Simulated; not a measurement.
For Bi₂O₂Te (tetragonal I4/mmm, No. 139, but for tiny distortions; start mp-755419), LDA (PAW) gives:

```
Quantity               Result
---------------  ------------
bulk modulus B0      83.4 GPa
cohesive energy  4.67 eV/atom
```

**Question.** What does PBEsol (PAW) give for the same quantities?

**Answer.** 
- bulk modulus: 77.9 GPa (decreases by 6.6 %)
- cohesive energy: 4.03 eV/atom (decreases by 0.64 eV/atom)

Changes are worked out from the printed values.

Unless a cell is named, each level is at its own relaxed cell (LDA 19.37, PBEsol 19.87 Å³/atom).

Levels without +SOC leave out spin–orbit coupling, which shifts energies and cells of such heavy elements.

Caveats: the bulk modulus is −V dP/dV from two relaxed cells at ±2 % in volume (LDA, PBEsol). The program's density-functional and Hartree–Fock values are scalar-relativistic unless marked +SOC, with PAW data made under PBE.

A start named mp-… is a Materials Project structure, which can be a computed phase never made.
